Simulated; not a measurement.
Cr on the Si site in 4H silicon carbide: one set of geometries, relaxed with PBE, evaluated (PAW, plane waves to 420 eV, 500 eV under r2SCAN) with PBE, r2SCAN.

Set-up: 96-site cell; 2×2×2 shifted k-points; start: the Si(k) site; charged states image-corrected; no Hubbard U; finite-size errors of tenths of an eV; flagged in the runs: a host whose relaxation on this sampling wasn't shown to rest.

| quantity | PBE | r2SCAN |
|---|---|---|
| host gap (eV) | 2.23 | 2.59 |
| ε(+1/0) above the VBM (eV) | 0.16 | not settled |
| ε(0/−1) above the VBM (eV) | 2.10 | 2.19 |
| largest moment on one atom at charge +1 (μB) | 0.90 | 1.01 |
| neutral formation energy against bcc Cr, antiferromagnetic, silicon (eV) | 2.55 | 2.35 |
| largest moment on one atom at charge 0 (μB) | 1.62 | 1.74 |
| largest moment on one atom at charge −1 (μB) | 2.04 | 2.19 |

PBE narrows the gap by 0.36 eV against r2SCAN, the highest level run, and puts ε(0/−1) slightly closer to the valence-band maximum (2.10 against 2.19 eV). ε(+1/0) shifts the other way: it lies 0.16 eV above that maximum with PBE and falls just below it with r2SCAN, too near the band edge to count as settled.

The program is a code for electronic structure.
